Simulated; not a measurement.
CsPbBr3 in the cubic perovskite type, held in plane at the (001) lattices named and relaxed along the normal at PBE; compressive side, and one row just past zero strain on the tensile side. Left out are strains over 5 %, unequal in-plane strains and gaps under 0.1 eV.

Values marked by level come from PBE (plane waves to 420 eV, PAW); HSE06 with spin-orbit coupling (plane waves to 420 eV, PAW). Geometries and values that name no level are of the first. Values not marked SOC have no spin–orbit coupling. HSE06 ran on meshes of its own (3×3×3); its edges and gaps are taken over the mesh and over extra points off it, mostly where PBE has its edges.

| in-plane lattice of | in-plane strain (%) | HSE06+SOC gap (eV) |
|---|---|---|
| CsSnBr3 -3 % | -4.780 | 0.60 |
| CsSnBr3 -2 % | -3.800 | 0.72 |
| CsPbCl3 +1 % | -3.490 | 0.75 |
| CsPbBr3 -3 % | -3.000 | withheld |
| CsPbBr3 -2 % | -2.000 | 0.91 |
| CsPbBr3 -1 % | -1.000 | 0.99 |
| CsSnBr3 +1 % | -0.8500 | 1.00 |
| CsSnBr3 +2 % | 0.1300 | 1.08 |

Task: Fit y = a + b x to the rows shown by least squares, with x the second column and y the third, and predict the withheld row.

Result: The fit gives a = 1.084 and b = 0.0973, with a root-mean-square miss of 0.013 on the rows shown. At x = -3.000 it predicts 0.79; the run gives 0.81, a miss of -0.02.
